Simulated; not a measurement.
Start of a relaxation of (MgS)5/(MgSe)13 zinc blende (110) superlattice on MgS (MgS and MgSe held in this type, which need not be the stable form):

```xyz
36
Lattice="4.0292 0.0000 0.0000 0.0000 5.6981 0.0000 0.0000 0.0000 38.6063" Properties=species:S:1:pos:R:3 pbc="T T T"
Mg     0.0000     0.0000     0.0000
S      2.0146     1.4245     0.0000
Mg     2.0146     2.8491     2.0146
S      0.0000     4.2736     2.0146
Mg     0.0000     0.0000     4.0292
S      2.0146     1.4245     4.0292
Mg     2.0146     2.8491     6.0438
S      0.0000     4.2736     6.0438
Mg     0.0000     0.0000     8.0584
S      2.0146     1.4245     8.0584
Mg     2.0146     2.8491    10.1632
Se     0.0000     4.2736    10.1632
Mg     0.0000     0.0000    12.3580
Se     2.0146     1.4245    12.3580
Mg     2.0146     2.8491    14.5529
Se     0.0000     4.2736    14.5529
Mg     0.0000     0.0000    16.7478
Se     2.0146     1.4245    16.7478
Mg     2.0146     2.8491    18.9426
Se     0.0000     4.2736    18.9426
Mg     0.0000     0.0000    21.1375
Se     2.0146     1.4245    21.1375
Mg     2.0146     2.8491    23.3324
Se     0.0000     4.2736    23.3324
Mg     0.0000     0.0000    25.5272
Se     2.0146     1.4245    25.5272
Mg     2.0146     2.8491    27.7221
Se     0.0000     4.2736    27.7221
Mg     0.0000     0.0000    29.9169
Se     2.0146     1.4245    29.9169
Mg     2.0146     2.8491    32.1118
Se     0.0000     4.2736    32.1118
Mg     0.0000     0.0000    34.3067
Se     2.0146     1.4245    34.3067
Mg     2.0146     2.8491    36.5015
Se     0.0000     4.2736    36.5015
```

These are PBE (plane waves to 420 eV, PAW) values and carry that method's errors. No spin–orbit coupling. Its k-point mesh 6×4×1, Fermi–Dirac width 0.01 eV.

Held fixed: cell quantities a, b, angles; free forces relaxed under 0.02 eV/Å.

Question: What does it relax into, and how much energy is released?

Answer: The energy falls by 0.529 eV, and the end has space group Pmm2, which the start had and the run cannot lower.

```xyz
36
Lattice="4.0292 0.0000 0.0000 0.0000 5.6981 0.0000 0.0000 0.0000 39.0308" Properties=species:S:1:pos:R:3 pbc="T T T"
Mg     0.0000     0.0540     0.0647
S      2.0146     1.4637     0.0454
Mg     2.0146     2.8992     2.0535
S      0.0000     4.3180     2.0650
Mg     0.0000     0.0509     4.0735
S      2.0146     1.4754     4.0735
Mg     2.0146     2.8992     6.0936
S      0.0000     4.3180     6.0821
Mg     0.0000     0.0540     8.0823
S      2.0146     1.4637     8.1017
Mg     2.0146     2.7603    10.1969
Se     0.0000     4.3220    10.2259
Mg     0.0000    -0.0838    12.4552
Se     2.0146     1.4731    12.4376
Mg     2.0146     2.7647    14.6704
Se     0.0000     4.3177    14.6802
Mg     0.0000    -0.0816    16.9061
Se     2.0146     1.4713    16.9018
Mg     2.0146     2.7670    19.1309
Se     0.0000     4.3198    19.1333
Mg     0.0000    -0.0813    21.3610
Se     2.0146     1.4715    21.3602
Mg     2.0146     2.7675    23.5890
Se     0.0000     4.3202    23.5890
Mg     0.0000    -0.0813    25.8169
Se     2.0146     1.4715    25.8177
Mg     2.0146     2.7670    28.0470
Se     0.0000     4.3198    28.0446
Mg     0.0000    -0.0816    30.2718
Se     2.0146     1.4713    30.2761
Mg     2.0146     2.7647    32.5075
Se     0.0000     4.3177    32.4977
Mg     0.0000    -0.0838    34.7227
Se     2.0146     1.4731    34.7403
Mg     2.0146     2.7603    36.9810
Se     0.0000     4.3220    36.9520
```
